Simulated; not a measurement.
Given:

```xyz
6
Lattice="4.7027 0.0000 0.0000 0.0000 6.6507 0.0000 0.0000 0.0000 19.7027" Properties=species:S:1:pos:R:3 pbc="T T T"
Te     3.5270     3.3173     7.3255
Hg     1.1757     1.9400     8.0215
Te     5.8784     6.4292     9.8514
Hg     3.5270     4.6708     9.8514
Te     8.2298     9.9679    12.3772
Hg     5.8784     8.5907    11.6812
```

No spin polarisation.

The values are results of PBE, scalar-relativistic without spin-orbit coupling, not measurements. k-mesh 10×7×1 (Γ-centred); smearing 0.05 eV (Fermi–Dirac). The cell is a slab with vacuum along z.

**Question.** Predict the valence-band top at Γ and gap character.

**Answer.** The valence-band top at Γ (three highest levels, from the VBM) is 0.00, -0.71, -0.71 eV and the gap character is direct at Γ.

With Hg and Te present, leaving out spin-orbit coupling can change the band edges. No phonon test of stability was made. The cell was made from HgTe in the zinc blende structure (space group F-43m, No. 216) by this change: a free-standing slab of 3 layers (6 atoms, 2 a layer) is cut normal to [110], with 15 Å of vacuum and the in-plane cell held at bulk.
